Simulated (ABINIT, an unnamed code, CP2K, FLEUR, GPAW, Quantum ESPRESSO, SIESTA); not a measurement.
# One structure in several programs: a (001) slab of BiTeBr (cut from a parent of space group no. 156; 3 atoms in the cell)

Self-consistent single point.

```yaml
crystal:
  lattice:
    - [4.33592, 0.00000, 0.00000]
    - [-2.16796, 3.75502, 0.00000]
    - [0.00000, 0.00000, 19.59460]
  atoms:
    - { symbol: Bi, position: [0.00000, 0.00000, 0.50321] }
    - { symbol: Te, position: [0.33333, 0.66667, 0.59172] }
    - { symbol: Br, position: [0.66667, 0.33333, 0.40828] }
```

All programs got the same cell, k-point mesh and kind of occupations (in the unnamed code's words: kpoints.mp_grid.grid = 9 9 1; scf.occupations.method = gaussian; scf.occupations.width = 0.0147 Ry); potentials, basis and cutoffs are each program's usual ones.

| code | model | largest force (eV/Å) | gap on the mesh (eV) | k-points | cutoff |
|---|---|---|---|---|---|
| ABINIT | PBE, PAW (JTH v2.0 PBE PAW) | 0.240 | 1.616 | 12 | 20 Ha |
| CP2K | PBE, GPW, DZVP-MOLOPT-SR-GTH basis, GTH-PBE potentials (GTH_POTENTIALS) | 0.243 | 1.684 | 41 | grid 400 Ry |
| Quantum ESPRESSO | PBE, GBRV 1.5 ultrasoft (PBE) pseudopotentials | 0.239 | 1.616 | 12 | 40 Ry |
| GPAW | PBE, GPAW PAW datasets PBE (gpaw-data 1.0.1) | 0.217 | – | 12 | 550 eV |
| unnamed code | PBE, default PAW files | 0.231 | 1.617 | 12 | default |
| FLEUR | PBE, all-electron FLAPW (FLEUR), scalar-relativistic valence | – | 1.632 | 12 | Kmax 3.8 1/bohr |
| SIESTA | GGA PBE, numerical atomic orbitals DZP, PseudoDojo PBE standard norm-conserving potentials (rewritten from UPF to PSML) | 0.666 | 1.651 | 41 | grid 350 Ry |

Size of the force on each atom (eV/Å):

```csv
code,Bi1,Te2,Br3
ABINIT,0.240,0.112,0.128
CP2K,0.243,0.217,0.026
Quantum ESPRESSO,0.239,0.113,0.126
GPAW,0.217,0.094,0.123
unnamed code,0.231,0.109,0.122
SIESTA,0.666,0.543,0.123
```

A dash marks a value that a program does not give, or that is left out as unsure.

No gap is tabulated for GPAW: it is not read from that output, or partly filled or unconverged empty levels leave it unsure.

Gaps are read on the mesh.

The spread over the programs that give each value: largest force within 0.449 eV/Å; gap on the mesh within 0.068 eV.

The starting cell comes from a database of computed structures (which also holds hypothetical and non-ambient phases and stackings), without a prior relaxation at this level. The slab is cut from that crystal, and its faces are unrelaxed. Its lattice was rescaled in the plane by a random factor within 2.5 % of one. On the unnamed code's run: Spin-orbit coupling is off. Spin polarisation is off, though cut faces can carry moments; a gap of a slab can lie between surface states. The two faces of this cut differ, and no dipole correction was used.

Problem. Why do the programs differ, and what cannot be compared?

Solution. Differences of this kind can come from the potentials, where these differ, and from what each basis and cutoff leave unconverged. The valence holds different numbers of electrons (ABINIT 28, CP2K 18, Quantum ESPRESSO 28, GPAW 28, the unnamed code 38, FLEUR 38, SIESTA 38). The zero of total energies and Fermi levels follows the potentials and each program's conventions, so they are not compared here. CP2K and SIESTA use small atom-centred bases, whose incompleteness enters pressures, forces and empty levels differently from a plane-wave cutoff. FLEUR treats all electrons, but the usual bases taken here (sphere radii, linearisation, local orbitals, empty states) were not tested for convergence, so the values are no reference for the others. The unnamed code's smearing width of 0.0147 Ry is 0.2 eV, the same as in ABINIT and GPAW, so it does not explain their differences. The programs reduce the same mesh by symmetry to different extents, which changes the work and not the result.

Keys are those of the unnamed code.
